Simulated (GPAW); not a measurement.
Input and output of a self-consistent single point for SrF2 (Fm-3m, 3 atoms in the cell) (GPAW).

Level of theory: PBE, GPAW PAW datasets PBE (gpaw-data 1.0.1) (plane waves; GPAW 25.7.0).

The change in words: lattice scaled by 0.98. Reference geometry:
```
CELL_PARAMETERS angstrom
      0.00000     2.84739     2.84739
      2.84739     0.00000     2.84739
      2.84739     2.84739     0.00000
ATOMIC_POSITIONS crystal
  Sr 0.00000 0.00000 0.00000
  F  0.75000 0.75000 0.75000
  F  0.25000 0.25000 0.25000
```

Reference input (self-consistent single point, DFT PBE, plane waves, GPAW PAW datasets PBE (gpaw-data 1.0.1)): mode = pw; ecut = 950 eV; xc = PBE; kpts = 8 8 8; mesh shift (steps) = 0 0 0; occupations.name = fixed-uniform; nbands = -8; convergence.bands = -6; symmetry.symmorphic = false; symmetry.tolerance = 0.0005; maxiter = 120. This run's input differs from it in these lines:

```diff
@@ -5,8 +5,8 @@
 atoms = Atoms(['Sr', 'F', 'F'],
-              cell=[[0.000000, 2.847388, 2.847388],
-                    [2.847388, 0.000000, 2.847388],
-                    [2.847388, 2.847388, 0.000000]],
+              cell=[[0.000000, 2.790440, 2.790440],
+                    [2.790440, 0.000000, 2.790440],
+                    [2.790440, 2.790440, 0.000000]],
               positions=[[0.000000, 0.000000, 0.000000],
-                         [4.271082, 4.271082, 4.271082],
-                         [1.423694, 1.423694, 1.423694]],
+                         [4.185660, 4.185660, 4.185660],
+                         [1.395220, 1.395220, 1.395220]],
               pbc=True)
```

Output (repeated stretches shortened):

```
     iter     time        total  log10-change:
                         energy   eigst   dens
iter:   1 --:--:--   -17.804192   +1.69
iter:   2 --:--:--   -17.553098   +0.42  -1.18
iter:   3 --:--:--   -16.845387   -0.20  -1.22
iter:   4 --:--:--   -16.842628   -1.26  -1.46
iter:   5 --:--:--   -16.928312   -1.87  -1.51
iter:   6 --:--:--   -16.883067   -1.86  -2.03
iter:   7 --:--:--   -16.882185   -2.90  -2.75
iter:   8 --:--:--   -16.882806c  -3.26  -2.73
iter:   9 --:--:--   -16.882638c  -5.09  -3.08
iter:  10 --:--:--   -16.882466c  -4.08  -3.22
iter:  11 --:--:--   -16.882490c  -5.35  -3.85
iter:  12 --:--:--   -16.882467c  -5.04  -3.65
iter:  13 --:--:--   -16.882467c  -7.26  -4.68c
iter:  14 --:--:--   -16.882469c  -5.89  -4.74c
iter:  15 --:--:--   -16.882467c  -6.22  -4.14c
iter:  16 --:--:--   -16.882467c  -6.94  -4.91c
iter:  17 --:--:--   -16.882467c  -8.21c -5.15c
Converged after 17 iterations.

Dipole moment: (0.000000, 0.000000, 0.000000) |e|*Ang

Energy contributions relative to reference atoms: (reference = -91924.931578)

Kinetic:        +31.706132
Potential:      -27.641245
External:        +0.000000
XC:             -20.562804
Entropy (-ST):   +0.000000
Local:           -0.384549
SIC:             +0.000000
--------------------------
Free energy:    -16.882467
Extrapolated:   -16.882467

Showing only first 2 kpts
 Kpt  Band  Eigenvalues  Occupancy
  0    10      1.56161    2.00000
  0    11      1.56161    2.00000
  0    12      9.24723    0.00000
  0    13     12.26005    0.00000

  1    10      1.58115    2.00000
  1    11      1.58115    2.00000
  1    12      9.79476    0.00000
  1    13     12.10541    0.00000

Fermi level: 5.44528

Gap: 7.604 eV
Transition (v -> c):
   [... lines left out ...]
Direct gap: 7.686 eV
Transition at: (s=0, k=0, n=11, [0.00, 0.00, 0.00])
Energy (eV): -16.882467

Forces in eV/Ang:
  0 Sr    0.00000   -0.00000    0.00000
  1 F    -0.00000   -0.00000    0.00000
  2 F    -0.00000   -0.00000    0.00000

Stress tensor:
    -0.077417     0.000000    -0.000000
     0.000000    -0.077417    -0.000000
    -0.000000    -0.000000    -0.077417
Stress (GPa, Voigt): [-12.4036 -12.4036 -12.4036  -0.      -0.       0.    ]
```

The run converged in 17 iterations. GPAW prints stress with tension positive. Against the reference run the free energy goes up by 57.7 meV/atom and the gap on the mesh goes from 7.247 to 7.604 eV.

At such cutoffs GPAW's stress carries a finite-basis (Pulay) error, which enters relaxed cells too; its log prints stress with tension positive.

The starting cell comes from a database of computed structures (which also holds hypothetical and non-ambient phases and stackings), without a prior relaxation at this level. Its lattice was rescaled by a random factor within 2.5 % of one. For this run, on top of that: lattice scaled by 0.98.
